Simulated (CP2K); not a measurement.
## Several settings converged on the (100) slab of PbI2 (cut from a parent of space group no. 186; 6 atoms in the cell)

```xyz
6
Lattice="4.6409 0.0000 0.0000 0.0000 14.6240 0.0000 0.0000 0.0000 16.6794" Properties=species:S:1:pos:R:3 pbc="T T T"
Pb     1.1602     7.3135     7.0000
Pb     1.1602     0.0015     9.6794
I      1.1602    12.7426     7.0000
I      1.1602     5.4306     9.6794
I      3.4807     1.8799     8.3397
I      3.4807     9.1919     8.3397
```

Base method: LDA (Pade form), GPW, TZVP-MOLOPT-SR-GTH basis, GTH-PADE potentials (GTH_POTENTIALS) in CP2K.

Base settings: CUTOFF = 400 Ry; REL_CUTOFF = 60 Ry; SMEAR/METHOD = FERMI_DIRAC; ELECTRONIC_TEMPERATURE = 232.09 K; KPOINTS/SCHEME = MONKHORST-PACK 3 1 1; XC_FUNCTIONAL = PADE; Pb/BASIS_SET = TZVP-MOLOPT-SR-GTH-q4; Pb/POTENTIAL = GTH-PADE-q4; I/BASIS_SET = TZVP-MOLOPT-SR-GTH-q7; I/POTENTIAL = GTH-PADE-q7.

Core times come from one kind of shared machine, to one figure; runs under 30 s give none.

**The k-point mesh**

Moved along: GAMMA_CENTERED.

Only quantities that move along the ladder and can be compared are tabulated.

| KPOINTS/SCHEME | free energy less the last step's (meV/atom) | largest difference of a force vector from the last step's (eV/Å) |
|---|---|---|
| MONKHORST-PACK 2 1 1 | 40.09 | 0.029 |
| MONKHORST-PACK 3 1 1 | 5.87 | 0.008 |
| MONKHORST-PACK 4 2 1 | 0.96 | 0.004 |
| MONKHORST-PACK 5 2 1 | 0.17 | 0.001 |
| MONKHORST-PACK 6 2 1 | 0.03 | 0.000 |
| MONKHORST-PACK 7 3 1 | 0.01 | 0.000 |
| MONKHORST-PACK 8 3 1 | 0.00 | 0.000 |
| MONKHORST-PACK 10 3 1 | 0.00 | 0.000 |
| MONKHORST-PACK 11 4 1 | 0.00 | 0.000 |
| MONKHORST-PACK 13 5 1 | 0.00 | 0.000 |

Coarsest KPOINTS/SCHEME that holds the free energy within 5 meV/atom of the last step, with all finer ones: MONKHORST-PACK 4 2 1; the step before is off by 5.9 meV/atom.

Coarsest KPOINTS/SCHEME that holds the forces within 0.02 eV/Å of the last step, with all finer ones: MONKHORST-PACK 3 1 1; the step before is off by 0.029 eV/Å.

**The vacuum**

The k-point mesh stays at the base's, so the ladder's end is converged at best in this setting alone. It has only one k-point across the vacuum, so the rows with the smallest vacuums, where neighbouring slabs overlap, mix k-point error with the slabs' interaction.

Only quantities that move along the ladder and can be compared are tabulated; forces are left out, as grid noise moves with the cell.

| vacuum between outermost atoms (Å) | free energy less the last step's (meV/atom) | core time / last (rough) |
|---|---|---|
| 3.0 | -138.41 | – |
| 4.0 | -104.05 | – |
| 5.0 | -53.81 | – |
| 6.0 | -27.85 | – |
| 7.0 | -15.46 | – |
| 8.0 | -9.10 | – |
| 10.0 | -3.55 | – |
| 12.0 | -1.48 | – |
| 14.0 | -0.62 | 0.6 |
| 17.0 | -0.16 | 0.6 |
| 20.0 | -0.06 | 0.7 |
| 25.0 | 0.00 | 1 |

Smallest vacuum between outermost atoms (Å) that holds the free energy within 2 meV/atom of the last step, with all finer ones: 12.0; the step before is off by 3.6 meV/atom.

On the base run: the starting cell comes from a database of computed structures (which also holds hypothetical and non-ambient phases and stackings), without a prior relaxation at this level. The slab is cut from that crystal, and its faces are unrelaxed. Its lattice was rescaled by up to half a per cent. Spin polarisation is off, though cut faces can carry moments. Values carry the incompleteness of an atom-centred basis. In the base run, forces exceed 1 eV/Å.

Left out of this page: 1 run of the series stopped by limits of time or memory.
